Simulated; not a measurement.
**Response to strain in TlCl**

Consider TlCl in the CsCl type structure (space group Pm-3m, No. 221; a = 3.7692 Å). Axes: x, y, z lie along the cube axes.

Strains are applied to the cell and any free atomic positions relax; under biaxial strain the out-of-plane vector relaxes too.

Calculations: PBEsol (plane waves to 420 eV, PAW, without spin-orbit coupling).

```json
[
 {"biaxial strain, plane normal [111], relaxed out of plane (%)": "-2.5", "out-of-plane strain (%)": "3.32"},
 {"biaxial strain, plane normal [111], relaxed out of plane (%)": "-2.08", "out-of-plane strain (%)": "2.63"},
 {"biaxial strain, plane normal [111], relaxed out of plane (%)": "-1.67", "out-of-plane strain (%)": "2.01"},
 {"biaxial strain, plane normal [111], relaxed out of plane (%)": "-1.25", "out-of-plane strain (%)": "?"},
 {"biaxial strain, plane normal [111], relaxed out of plane (%)": "-0.83", "out-of-plane strain (%)": "0.90"},
 {"biaxial strain, plane normal [111], relaxed out of plane (%)": "-0.42", "out-of-plane strain (%)": "0.43"},
 {"biaxial strain, plane normal [111], relaxed out of plane (%)": "0", "out-of-plane strain (%)": "0.00"}
]
```

Question: Fit ε⊥ = −νε + γε² (strains in %) to the rows shown and predict the withheld row.

Answer: Least squares on the printed values gives ν = 0.96 (the biaxial Poisson response) and γ = 0.147 (largest residual 0.00 %); this predicts 1.43 %, and the run gives 1.44 %, in agreement.

Whether these cells are dynamically stable was not tested.

The program is a code for electronic structure.
